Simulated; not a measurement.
Surface: Mo(110), 3x3 cell, 3 layers, lowest layer fixed; cell 9.4 x 8.1 Å at 55°; about 4 Å thick over the host's atoms, 9 atoms held. The numbers are results of PBE-D3(BJ) (plane waves to 420 eV, PAW), not measurements. Sampling: 4x4x1 k points. The slab states were run without spin polarisation. No Hubbard U. Results hold for this slab, coverage and mesh. Each barrier is the saddle point's height over the relaxed start (climbing-image NEB, finished by a saddle search where needed); no vibrational corrections are included. A partial Hessian shows a single imaginary mode at the top, within the atoms moved. The ends were relaxed from one prepared geometry each.

Consider this step: the adsorbed fragment of B2H6 loses a further H (ending with Mo(9)-H(a5), Mo(15)-H(a5), Mo(18)-H(a4), Mo(24)-H(a5)), starting from the product of an earlier step (B2H6 dissociates at its B-H bond, H on Mo and B on Mo (to a Mo site 2.7 Å from the first)).

Start:

| atom | x (Å) | y (Å) | z (Å) |
|---|---|---|---|
| Mo(0) | 9.368 | 0.027 | 5.420 |
| Mo(3) | 1.615 | 2.214 | 5.318 |
| Mo(7) | -0.001 | -2.199 | 3.171 |
| Mo(9) | 3.146 | 0.024 | 5.364 |
| Mo(10) | 4.692 | -0.018 | 3.148 |
| Mo(12) | 0.018 | -4.421 | 5.281 |
| Mo(15) | 1.570 | -2.253 | 5.350 |
| Mo(16) | 3.125 | -2.219 | 3.195 |
| Mo(18) | 6.232 | -0.015 | 5.300 |
| Mo(21) | 3.098 | -4.445 | 5.323 |
| Mo(24) | 4.693 | -2.243 | 5.393 |
| B(a0) | 1.429 | 0.620 | 7.013 |
| B(a1) | 0.125 | 2.019 | 6.914 |
| H(a2) | 7.797 | -0.623 | 6.384 |
| H(a3) | 2.040 | 0.548 | 8.048 |
| H(a4) | 3.183 | -1.594 | 6.442 |
| H(a5) | 0.647 | -0.453 | 7.088 |
| H(a6) | 0.995 | 3.135 | 6.849 |
| H(a7) | -0.440 | 2.154 | 7.968 |

End:

```
atom     x (Å)   y (Å)  z (Å)
------  ------  ------  -----
Mo(0)    9.329   0.018  5.337
Mo(3)    1.607   2.218  5.346
Mo(7)   -0.006  -2.210  3.151
Mo(9)    3.120   0.022  5.396
Mo(10)   4.696  -0.017  3.155
Mo(12)   0.011  -4.382  5.278
Mo(15)   1.518  -2.195  5.364
Mo(16)   3.125  -2.220  3.197
Mo(18)   6.251   0.004  5.328
Mo(21)   3.098  -4.431  5.339
Mo(24)   4.706  -2.227  5.408
B(a0)    1.431   0.465  6.882
B(a1)    0.119   1.760  6.940
H(a2)    7.809  -0.672  6.409
H(a3)    1.888   0.152  7.954
H(a4)    4.833  -0.605  6.461
H(a5)    3.106  -1.762  6.378
H(a6)    0.877   2.940  6.907
H(a7)   -0.496   1.908  7.966
```

Besides the B-H break, H(a4), already on the metal, hops to another site along this path, and does so before the top.

Problem. Give the geometry at the top of the path.

Solution. 
```csv
atom,x (Å),y (Å),z (Å)
Mo(0),9.33,0.04,5.37
Mo(3),1.61,2.25,5.33
Mo(7),-0.01,-2.21,3.16
Mo(9),3.08,0.02,5.42
Mo(10),4.70,-0.02,3.14
Mo(12),0.01,-4.39,5.28
Mo(15),1.56,-2.24,5.33
Mo(16),3.12,-2.22,3.19
Mo(18),6.23,0.00,5.34
Mo(21),3.10,-4.42,5.33
Mo(24),4.69,-2.24,5.37
B(a0),1.50,0.74,6.99
B(a1),0.10,1.91,6.91
H(a2),7.81,-0.65,6.43
H(a3),1.74,0.47,8.14
H(a4),4.70,-0.62,6.45
H(a5),2.03,-0.91,6.64
H(a6),0.89,3.12,6.83
H(a7),-0.51,2.09,7.94
```
It lies 0.34 eV over the start.
